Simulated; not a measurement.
**wurtzite GaAs (P6_3mc) under biaxial stress in the basal plane**

Cell and atoms are relaxed with PBEsol to each stress (compression positive); bands and masses by r2SCAN with spin-orbit coupling, rigid bands (plane waves, PAW). Strains are changes of length against the unloaded cell.

```xyz
4
Lattice="3.9883 0.0000 0.0000 -1.9941 3.4540 0.0000 0.0000 0.0000 6.5742" Properties=species:S:1:pos:R:3 pbc="T T T"
Ga     0.0000     2.3026     0.0035
Ga     1.9941     1.1513     3.2906
As     0.0000     2.3026     2.4618
As     1.9941     1.1513     5.7489
```

```json
[
 {"stress (GPa)": "-4.80", "strain c (%)": "-1.17", "strain basal x (%)": "3.38", "gap (eV)": "0.369", "mₑ* c": "0.96", "mₑ* basal x": "0.099", "mₕ* c": "0.22", "mₕ* basal x": "0.71"},
 {"stress (GPa)": "-3.60", "strain c (%)": "-0.85", "strain basal x (%)": "2.42", "gap (eV)": "0.566", "mₑ* c": "0.95", "mₑ* basal x": "0.102", "mₕ* c": "0.41", "mₕ* basal x": "0.66"},
 {"stress (GPa)": "-2.40", "strain c (%)": "-0.56", "strain basal x (%)": "1.55", "gap (eV)": "0.727", "mₑ* c": "0.75", "mₑ* basal x": "0.103", "mₕ* c": "0.60", "mₕ* basal x": "0.55"},
 {"stress (GPa)": "-1.20", "strain c (%)": "-0.27", "strain basal x (%)": "0.75", "gap (eV)": "0.844", "mₑ* c": "0.25", "mₑ* basal x": "0.095", "mₕ* c": "0.77", "mₕ* basal x": "0.41"},
 {"stress (GPa)": "0", "strain c (%)": "0", "strain basal x (%)": "0", "gap (eV)": "0.902", "mₑ* c": "0.072", "mₑ* basal x": "0.074", "mₕ* c": "0.87", "mₕ* basal x": "0.32"},
 {"stress (GPa)": "1.20", "strain c (%)": "0.27", "strain basal x (%)": "-0.70", "gap (eV)": "0.941", "mₑ* c": "0.058", "mₑ* basal x": "0.074", "mₕ* c": "0.91", "mₕ* basal x": "0.28"},
 {"stress (GPa)": "2.40", "strain c (%)": "0.54", "strain basal x (%)": "-1.37", "gap (eV)": "0.967", "mₑ* c": "0.060", "mₑ* basal x": "0.083", "mₕ* c": "0.93", "mₕ* basal x": "0.25"},
 {"stress (GPa)": "3.60", "strain c (%)": "0.80", "strain basal x (%)": "-2.01", "gap (eV)": "0.977", "mₑ* c": "0.078", "mₑ* basal x": "0.122", "mₕ* c": "0.93", "mₕ* basal x": "0.24"}
]
```

c is the normal of the loaded plane; basal y strains as basal x. Masses are conductivity masses at 300 K in electron masses.

**Question.** From the two loads next to zero, find the biaxial modulus and the ratio of out-of-plane to in-plane strain.

**Answer.** Between -1.20 and 1.20 GPa the strain along basal x changes by -1.45 % and that along c by 0.54 %. The modulus is 2.40/0.0145 = 166 GPa and the ratio of the strains 0.37 (PBEsol, atoms relaxed).

**Question.** Is the response still linear at the largest tension?

**Answer.** The modulus predicts 2.90 % at -4.80 GPa; the table has 3.38 %, so the crystal is softer there.

**Question.** How fast does the gap move on either side of zero load?

**Answer.** Under tension, (0.844 − 0.902) eV over -1.20 GPa = 48 meV/GPa, or about -7.7 eV per unit strain; under compression, (0.967 − 0.902) eV over 2.40 GPa = 27 meV/GPa, or about -4.7 eV per unit strain. The two slopes part by 21 meV/GPa; gaps are resolved to about 0.01 eV, which allows 12 meV/GPa, so they differ.

**Question.** Take the carrier density and the relaxation time as fixed, so that ρ ∝ m*. What gauge factor (Δρ/ρ)/ε follows for current along basal x at the loads next to zero?

**Answer.** electrons at -1.20 GPa: (0.095/0.074 − 1)/0.0075 ≈ 38; holes at -1.20 GPa: (0.41/0.32 − 1)/0.0075 ≈ 38; holes at 1.20 GPa: (0.28/0.32 − 1)/-0.0070 ≈ 18. These are means over a finite load; the small-strain gauge factor differs, most where the load has already emptied the upper valleys or bands. Carriers and loads whose mass moves by under 12 % aren't resolved and aren't listed. The change of shape, which adds a term of order 1 to 2, and that of the scattering between valleys or bands are left out.

Masses are those of dilute carriers in rigid bands with one relaxation time, without polarons. Third decimals of gaps are kept for the arithmetic. Every relaxation keeps the wurtzite phase (space group P6_3mc under this load), so a transition, a distortion that breaks the symmetry or fracture can't show.

GaAs (P6_3mc) is not the form stable at room temperature and pressure; it is a metastable, high-pressure, high- or low-temperature or hypothetical form.
